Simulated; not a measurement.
Input:

```
CELL_PARAMETERS angstrom
      0.00000     3.21440     3.31083
      3.21440     0.00000     3.31083
      3.21440     3.21440     0.00000
ATOMIC_POSITIONS crystal
  Ba 0.00000 0.00000 0.00000
  S  0.50000 0.50000 0.50000
```

No spin polarisation.

Calculations: PBE (plane waves to 420 eV, PAW, scalar-relativistic without spin-orbit coupling). Γ-centred 9×9×9 mesh, Fermi–Dirac width 0.05 eV.

Task: What band gap does the calculation give?

Result: 2.24 eV.

Task: What is the computed gap character?

Result: Indirect, Γ → X.

The cells carry an imposed strain or load. No phonon test of stability was made. The cell was made from BaS in the rock salt structure (space group Fm-3m, No. 225) by this change: uniaxial strain ε_zz = +3.00 %.

The program is a quantum-chemistry and plane-wave code.
